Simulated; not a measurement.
Take InP in the zinc blende structure (space group F-43m, No. 216; a = 5.960 Å) as the base. Axes: x, y, z lie along the cube axes.

Method: PBE, spin-orbit coupling left out, earlier PAW set.

Strains are applied to the cell and any free atomic positions relax; under biaxial strain the out-of-plane vector relaxes too.

One change was made to it. Results:

The valley order (the lowest conduction-band minima on the path, energy above the VBM, named in the base's zone) goes from Γ 0.44 eV; L along ⟨111⟩ 1.38 eV; X along ⟨100⟩ 1.85 eV to Γ 0.47 eV; L along [1-11] 1.14 eV; X along [100] 1.39 eV; L along [111] 1.95 eV; the electron mass (principal values) becomes 0.052 mₑ (at Γ) (base: 0.037 mₑ (at Γ)); the pressure (mean of the normal stresses, compression positive) goes from zero to 4.05 GPa; the shortest interatomic distance drops by 0.058 Å to 2.523 Å.

Task: Which change produced these results?
A) biaxial strain −4.16 %, plane normal [111], relaxed out of plane
B) biaxial strain −0.72 %, plane normal [001], relaxed out of plane
C) tensor shear ε_xy = +1.22 %
D) uniaxial strain ε_zz = −1.40 %

Result: A, biaxial strain −4.16 %, plane normal [111], relaxed out of plane. For comparison, the valley order in the other runs: tensor shear ε_xy = +1.22 % gives Γ 0.36 eV; L along [1-1-1] 1.21 eV; L along [111] 1.41 eV; X along [001] 1.71 eV; biaxial strain −0.72 %, plane normal [001], relaxed out of plane gives Γ 0.45 eV; L along [111] 1.37 eV; X along [010] 1.79 eV; X along [001] 1.87 eV; uniaxial strain ε_zz = −1.40 % gives Γ 0.47 eV; L along [1-11] 1.37 eV; X along [001] 1.74 eV; X along [100] 1.81 eV.

The levels and masses belong to the bands next to the band gap. Masses are band curvatures over ±0.01 Å⁻¹ around the edge. One number stands for values within 4 % of each other. Stability against distortions was not tested.
